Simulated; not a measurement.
A structure of HfS2 on HfS2 (HfS2 octahedral (1T); facing atoms over hollows or bridges) off equilibrium:

```
CELL_PARAMETERS angstrom
      3.61773     0.00000     0.00000
     -1.80887     3.13305     0.00000
      0.00000     0.00000    27.10000
ATOMIC_POSITIONS crystal
  S  0.66667 0.33333 0.33210
  Hf 0.00000 0.00000 0.38561
  S  0.33333 0.66667 0.43911
  S  0.83333 0.33333 0.56089
  Hf 0.16667 0.00000 0.61439
  S  0.50000 0.66667 0.66790
```

These are PBE+D3(BJ) (plane waves to 420 eV, PAW) values and carry that method's errors. Spin–orbit coupling is left out. Its k-point mesh 9×9×1, Fermi–Dirac width 0.01 eV. A dipole correction is on.

What forces act on the atoms (eV/Å, in the order given)?


```
atom      Fx      Fy      Fz
----  ------  ------  ------
S1     0.003   0.002  -0.061
Hf2    0.001   0.000   0.047
S3     0.016   0.007   0.106
S4    -0.016  -0.007  -0.106
Hf5   -0.001   0.000  -0.046
S6    -0.003  -0.002   0.060
```
